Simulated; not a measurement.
MoS2: 1 layer

Start from MoS₂ in the 3R-MoS2 type structure (space group R3m, No. 160; a = 3.175 Å, c = 18.586 Å (hexagonal axes); layered, stacked along the Cartesian z axis).

It is then changed as follows: a free-standing slab of 1 layer (3 atoms, 3 a layer) is cut normal to the stacking axis, with 15 Å of vacuum and the in-plane cell relaxed.

Method: r2SCAN+rVV10, spin-orbit coupling left out, earlier PAW set. Settings: 12×12×1 k-points, 0.05 eV Fermi–Dirac smearing, for the changed cell.

The shortest interatomic distance is still 2.403 Å and the band gap goes up by 0.741 eV to 1.77 eV. The gap character comes out as indirect, Γ → K and the smallest direct gap goes up by 0.014 eV, from 1.79 eV to 1.81 eV. The electron mass (in plane) comes out as 0.43 mₑ (at K) and the hole mass (in plane) amounts to 3.0 mₑ (at Γ). The valence-band top at Γ (three highest levels, from the VBM) amounts to 0.00, -1.64, -1.64 eV and the excess energy per area of both faces (slab less bulk energy over the cell's area: twice a surface energy) amounts to 0.36 J/m². The in-plane lattice parameter a shrinks by 0.003 Å, from 3.175 Å to 3.172 Å.

Final structure:

```yaml
crystal:
  lattice:
    - [3.17230, 0.00000, 0.00000]
    - [1.58615, 2.74729, 0.00000]
    - [0.00000, 0.00000, 18.10933]
  atoms:
    - { symbol: S, position: [0.00004, 0.49998, 0.41410] }
    - { symbol: Mo, position: [0.33337, 0.83331, 0.50001] }
    - { symbol: S, position: [0.00004, 0.49998, 0.58591] }
```

Slab and bulk use different k-meshes, which limits the precision of the excess energy. Effective masses come from finite differences of ±0.01 Å⁻¹. Whether these cells are dynamically stable was not tested. k-point labels follow each cell's own Brillouin zone. Measured MoS₂ monolayers have a direct gap at K. Here the valence-band top at Γ lies only slightly above that at K, and spin-orbit coupling, left out here, splits and raises the top at K, so the indirect gap and the heavy hole mass at Γ should not be taken as the real monolayer's.
